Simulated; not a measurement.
Consider a (10-10) superlattice of 5 layers of GaN and 1 of InN (both in the wurtzite type), in-plane lattice held at that of InN, the period and atoms relaxed; the cell holds Ga10N12In2. It is a hypothetical, strongly strained cell: the GaN layers are stretched to InN's lattice, which leaves some 20 GPa of in-plane tension.

These are PBE (plane waves to 420 eV, PAW) values and carry that method's errors. Scalar-relativistic, without spin–orbit coupling; PBE gaps are too small against experiment. Its k-point mesh 9×6×2, Fermi–Dirac width 0.01 eV.

**Question.** Predict its period and gap.

**Answer.** The period is 16.30 Å and the in-plane lattice vector is 3.580 Å. The PBE gap of the superlattice over the mesh and listed points off it comes out as under 0.05 eV.
